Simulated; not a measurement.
The reference is PbTe in the rock salt structure (space group Fm-3m, No. 225; a = 6.570 Å). Axes: x, y, z lie along the cube axes.

Level of theory: PBE, PAW, 420 eV (no spin-orbit coupling).

For the base:

Smallest direct gap: 0.83 eV
Valley order: L along ⟨111⟩ 0.83 eV; a point along ⟨110⟩, about 0.5 Å⁻¹ from Γ 1.36 eV; a point along ⟨100⟩, about 0.3 Å⁻¹ from Γ 1.81 eV

One thing is altered: the symmetric strain tensor [0.0032 0.0059 0.0094; 0.0059 -0.0141 -0.0049; 0.0094 -0.0049 0.0101], atoms relaxed at fixed cell.

Task: Estimate the effect on the smallest direct gap, valley order and stress.

Result: The smallest direct gap decreases by 0.06 eV, from 0.83 eV to 0.77 eV; the valley order (the lowest conduction-band minima on the path, energy above the VBM, named in the base's zone) becomes L along [1-1-1] 0.67 eV; L along [11-1] 0.75 eV; L along [1-11] 0.81 eV; L along [111] 0.81 eV (base: L along ⟨111⟩ 0.83 eV; a point along ⟨110⟩, about 0.5 Å⁻¹ from Γ 1.36 eV; a point along ⟨100⟩, about 0.3 Å⁻¹ from Γ 1.81 eV); the stress (xx, yy, zz, yz, xz, xy; compression positive) amounts to (-0.31, 1.51, -0.94, 0.13, -0.26, -0.16) GPa.

With Pb and Te present, leaving out spin-orbit coupling can change the band edges. Stability against distortions was not tested.
